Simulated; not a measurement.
A computed series for GaSb: element substitutions

Take GaSb in the zinc blende structure (space group F-43m, No. 216; a = 6.214 Å) as the base.

Each row replaces one element on all its sites; cell and atoms are relaxed.

The values are results of PBE, without spin-orbit coupling, earlier PAW set, not measurements.

For the base:

The lattice parameter a is 6.214 Å.

**Question.** The aim is a lattice parameter a between 5.197 Å and 5.705 Å. Which of these changes reaches it?
A) Sb → P
B) Sb → B
C) Ga → Zn

**Answer.** A, Sb → P. It gives 5.507 Å; Sb → B gives 4.942 Å; Ga → Zn gives 6.119 Å. Changes not listed may reach it too

Stability against distortions was not tested. As relaxed here, GaB and ZnSb are hypothetical phases, not in the database extracts checked. All final runs are without spin polarisation. An odd electron count without spin: ZnSb.
